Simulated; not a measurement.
Output of an unnamed-code run (abridged):

```
WARN basis.ecutwfc = 420 eV, the default
WARN dft: RAYON_NUM_THREADS=1 ignored (pool sized by the plan → 1); use --threads N
Pseudopotentials: kind: paw
Pseudopotential: Ba, paw, valence charge 10
Pseudopotential: As, paw, valence charge 15
Crystal: 8 atoms, lattice volume = 226.099 Å³
Basis set: ecut = 420 eV, 4423 PW (Γ), exchange–correlation on 90×90×90 points (8 copies of the dense FFT grid, shifted against one another)
Bands: 66, of which v1, the nominal top of the filled ones, is band 55 counted from 1 (54 counted from 0)
Symmetry: 4 space group operations
Space group: C2/m (ITA 12), of the structure as read, at distance tolerance 6.1e-5 Å
k-points: 24 of 64
PAW frozen core: Ba, regenerated for the run's functional, and the local potential with it
PAW frozen core: As, regenerated for the run's functional, and the local potential with it
Initial density: superposition of atomic densities (chi_scale 0.1, normalization cell, long waves kept (reshape's long-wave potential 0.01 eV rms))
Initial wavefunctions: pseudopotential atomic-orbital guess
Eigensolver: davidson
Functional: x = pbesol(κ = 0.804, μ = 0.12345679012345678), c = pbesol(β = 0.046)
SCF iter   1: F=—  HF=-40613.757802 eV  |F-HF|=—  |Δ(HF+E_count)|=         —  Δρ=4.38e-2  dr2=1.76e1  ethr=3.10e-3  ⟨swp⟩=10.2  Hψ=6823  notcnv=0
all-band conjugate gradients solve this SCF's bands
preconditioner: auto → Kerker (q_TF=auto, 2.420 Å⁻¹)
SCF iter   2: F=—  HF=-40610.962726 eV  |F-HF|=—  |Δ(HF+E_count)|=    2.80e0  S|Δr|=    0.00e0  Δρ=2.72e-2  dr2=7.43e0  ethr=3.10e-3  ⟨swp⟩=3.2  Hψ=2511  notcnv=0  defer=82
SCF iter   3: F=—  HF=-40608.988674 eV  |F-HF|=—  |Δ(HF+E_count)|=    1.97e0  S|Δr|=    0.00e0  Δρ=7.75e-3  dr2=5.83e-1  ethr=3.10e-3  ⟨swp⟩=4.9  Hψ=4171  notcnv=0  defer=76
SCF iter   4: F=—  HF=-40608.779060 eV  |F-HF|=—  |Δ(HF+E_count)|=   2.10e-1  S|Δr|=    0.00e0  Δρ=5.22e-3  dr2=1.37e-1  ethr=5.30e-4  ⟨swp⟩=3.2  Hψ=3353  notcnv=0  defer=71
SCF iter   5: F=—  HF=-40608.742340 eV  |F-HF|=—  |Δ(HF+E_count)|=   3.67e-2  S|Δr|=    0.00e0  Δρ=1.49e-3  dr2=1.00e-2  ethr=1.24e-4  ⟨swp⟩=2.0  Hψ=1913  notcnv=0  defer=71
SCF iter   6: F=—  HF=-40608.742901 eV  |F-HF|=—  |Δ(HF+E_count)|=   5.61e-4  S|Δr|=    0.00e0  Δρ=5.65e-4  dr2=1.40e-3  ethr=9.12e-6  ⟨swp⟩=2.1  Hψ=2726  notcnv=0  defer=68
SCF iter   7: F=—  HF=-40608.742937 eV  |F-HF|=—  |Δ(HF+E_count)|=   3.53e-5  S|Δr|=    0.00e0  Δρ=1.91e-4  dr2=1.64e-4  ethr=1.28e-6  ⟨swp⟩=2.1  Hψ=2883  notcnv=0  defer=65
SCF iter   8: F=—  HF=-40608.742925 eV  |F-HF|=—  |Δ(HF+E_count)|=   1.20e-5  S|Δr|=    0.00e0  Δρ=1.12e-4  dr2=6.04e-5  ethr=1.49e-7  ⟨swp⟩=2.0  Hψ=2855  notcnv=0  defer=65
SCF iter   9: F=—  HF=-40608.742865 eV  |F-HF|=—  |Δ(HF+E_count)|=   5.95e-5  S|Δr|=    0.00e0  Δρ=5.19e-5  dr2=1.27e-5  ethr=5.49e-8  ⟨swp⟩=2.0  Hψ=2897  notcnv=0  defer=65
SCF iter  10: F=—  HF=-40608.742865 eV  |F-HF|=—  |Δ(HF+E_count)|=   2.51e-7  S|Δr|=    0.00e0  Δρ=1.98e-5  dr2=1.52e-6  ethr=1.15e-8  ⟨swp⟩=2.0  Hψ=1988  notcnv=0  defer=65
SCF iter  11: F=-40608.742865 eV  HF=-40608.742865 eV  |F-HF|=3.30e-9  |Δ(HF+E_count)|=   1.46e-7  S|Δr|=    0.00e0  Δρ=4.18e-6  dr2=7.27e-8  ethr=9.09e-11  ⟨swp⟩=12.8  Hψ=9372  notcnv=0
SCF 1 converged in 11 iterations: F = -40608.742865 eV  dr2 = 7.27e-8
SCF converged after 11 iterations
Stability not checked (fill_not_monotonic)
Free energy (F): -40608.742865 eV
Harris-Foulkes:  -40608.742865 eV  (|F-HF|=3.30e-9)
Internal energy: -40608.747081 eV  (E = F + TS)
E sigma→0 (E₀):  -40608.744270 eV
Entropy (-TS):   0.004216 eV (0.527 meV/atom)
Fermi energy:    8.879392 eV
Step filling:    the computed levels leave a gap of 0.0138 eV = 0.1 smearing widths
--- Per-component energies (eV) ---
  E_band       = -1641.974726
  E_kinetic    = 899.798706
  E_local      = -14690.938934  (includes V_loc(G=0)·N_el)
  E_nonlocal   = -2161.440513
  E_hartree    = 7887.355745
  E_xc         = -811.240428
  E_vxc        = -696.457348  (∫ρ·V_xc dr)
  E_paw        = -22048.550558  (= ΣΔE_a)
  E_vpaw       = -767.653077  (= ΣTr[D̂ρ^β])
  E_aug_tail   = -0.000050  (compensation charges beyond the density's cutoff)
  E_ewald      = -9689.832505
  E_core_change = 6.101456  (= ΣΔE_core)
  E_smearing   = 0.004216  (= −TS)
  E_closure    = 0.000000  (closes the sum)
  Σ components = -40608.742865   (vs F -40608.742865, Δ=0.00e0)
--- Forces (eV/Å), atoms counted from 1 ---
  atom   1  Ba    -0.06318328    -0.00000000     0.05123764
  atom   2  Ba     0.06318328     0.00000000    -0.05123764
  atom   3  As     0.02309253     0.08909754    -0.06181341
  atom   4  As    -0.02309253    -0.08909754     0.06181341
  atom   5  As    -0.02309253     0.08909754     0.06181341
  atom   6  As     0.02309253    -0.08909754    -0.06181341
  atom   7  As    -0.06639806     0.00000000    -0.18653049
  atom   8  As     0.06639806    -0.00000000     0.18653049
  max |Σ_I F_I| component: 1.39e-17 eV/Å
--- Stress (GPa, compression-positive) ---
       -2.010035      -0.000000       0.134134
       -0.000000      -1.807093       0.000000
        0.134133       0.000000      -1.894432
  P = ⅓ Tr σ = -1.9039 GPa (-19.039 kbar)
  The stress holds the Pulay correction. Without it, at fixed plane waves, as pw.x and ABINIT print it: P = -1.9259 GPa
--- Band table (eV; the first three rows and the last of 24) ---
  k-point 0: bands = ["-27.4833", "-27.4642", "-27.4430", "-27.4354", "-27.3899", "-27.3886", "-27.3824", "-27.3757", "-27.3475", "-27.3395", "-26.9637", "-26.9588", "-26.9339", "-26.9335", "-26.8983", "-26.8982", "-26.8792", "-26.8751", "-26.8195", [...]
  k-point 1: bands = ["-27.4827", "-27.4640", "-27.4431", "-27.4355", "-27.3899", "-27.3884", "-27.3825", "-27.3757", "-27.3477", "-27.3401", "-26.9634", "-26.9591", "-26.9339", "-26.9336", "-26.8983", "-26.8982", "-26.8794", "-26.8748", "-26.8195", [...]
  k-point 2: bands = ["-27.4820", "-27.4638", "-27.4432", "-27.4356", "-27.3898", "-27.3881", "-27.3826", "-27.3756", "-27.3479", "-27.3407", "-26.9630", "-26.9595", "-26.9338", "-26.9337", "-26.8983", "-26.8981", "-26.8797", "-26.8745", "-26.8195", [...]
  k-point 23: bands = ["-27.4819", "-27.4638", "-27.4430", "-27.4356", "-27.3901", "-27.3882", "-27.3824", "-27.3756", "-27.3480", "-27.3407", "-26.9633", "-26.9588", "-26.9339", "-26.9336", "-26.8982", "-26.8982", "-26.8796", "-26.8751", [...]
```

The structure:

```
CELL_PARAMETERS angstrom
      5.12287    -3.92479     0.00000
      5.12287     3.92479     0.00000
     -2.42413     0.00000     5.62262
ATOMIC_POSITIONS crystal
  Ba 0.83604 0.83604 0.16173
  Ba 0.16396 0.16396 0.83827
  As 0.37553 0.90333 0.31902
  As 0.62447 0.09667 0.68098
  As 0.09667 0.62447 0.68098
  As 0.90333 0.37553 0.31902
  As 0.50614 0.50614 0.29976
  As 0.49386 0.49386 0.70024
```

### Question
Reconstruct the input of this run.

### Answer
Other spellings and defaults could give the same log, and not every line can be read from it. The input that was run (DFT, PBEsol, plane waves, PAW files made with PBE):

Unnamed-code input:
```yaml
crystal:
  lattice:
    - [5.12287000, -3.92479000, 0.00000000]
    - [5.12287000, 3.92479000, 0.00000000]
    - [-2.42412500, 0.00000000, 5.62262300]
  atoms:
    - { symbol: Ba, position: [0.83604000, 0.83604000, 0.16173000] }
    - { symbol: Ba, position: [0.16396000, 0.16396000, 0.83827000] }
    - { symbol: As, position: [0.37553000, 0.90333000, 0.31902000] }
    - { symbol: As, position: [0.62447000, 0.09667000, 0.68098000] }
    - { symbol: As, position: [0.09667000, 0.62447000, 0.68098000] }
    - { symbol: As, position: [0.90333000, 0.37553000, 0.31902000] }
    - { symbol: As, position: [0.50614000, 0.50614000, 0.29976000] }
    - { symbol: As, position: [0.49386000, 0.49386000, 0.70024000] }
kpoints:
  mp_grid: { grid: [4, 4, 4] }
hamiltonian:
  xc: pbesol
  pseudopotentials: { paw: { folder: ./paw }, kind: paw }
scf:
  occupations: { method: cold, width: 0.272 }
output:
  forces: true
  eigenvalues: true
  stress: true
```

The starting cell comes from a database of computed structures (which also holds hypothetical and non-ambient phases and stackings), without a prior relaxation at this level. The unnamed code's pressure includes its estimate of the finite-basis (Pulay) stress. The run gives no clean gap (levels at the Fermi energy touch, overlap or are partly filled at this smearing), which alone does not show that the compound is a metal.

The unnamed code is an electronic-structure program.
